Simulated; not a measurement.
## A computed series for HfO2: pressure series

Consider HfO$_{2}$ in the fluorite structure (space group Fm-3m, No. 225; a = 5.098 Å).

Cell and atoms are relaxed at each pressure.

Level of theory: PBE, scalar-relativistic without spin-orbit coupling, earlier PAW set.

Notes on the quantities. enthalpy: H = E + PV relative to the base's energy.

| change | band gap | enthalpy | width of the top valence band |
|---|---|---|---|
| base | 3.75 eV | – | 1.82 eV |
| pressure −2 GPa | 3.73 eV | -0.14 eV/atom | 1.81 eV |
| pressure −1 GPa | 3.74 eV | -0.07 eV/atom | 1.82 eV |
| pressure 3 GPa | 3.78 eV | +0.21 eV/atom | 1.83 eV |
| pressure 7 GPa | 3.81 eV | +0.48 eV/atom | 1.85 eV |
| pressure 15 GPa | 3.88 eV | +1.01 eV/atom | 1.89 eV |
| pressure 30 GPa | 3.98 eV | +1.96 eV/atom | 1.93 eV |
| pressure 50 GPa | 4.09 eV | +3.18 eV/atom | 1.99 eV |
| pressure 75 GPa | 4.20 eV | +4.63 eV/atom | 2.03 eV |
| pressure 100 GPa | 4.25 eV | +6.00 eV/atom | 2.08 eV |

With Hf present, leaving out spin-orbit coupling can change the band edges. Load acts through the strain it causes; cell and atoms are relaxed under it. No phonon test of stability was made. Competing high-pressure phases were not computed. This is not the structure that HfO2 has at room temperature and ambient pressure.
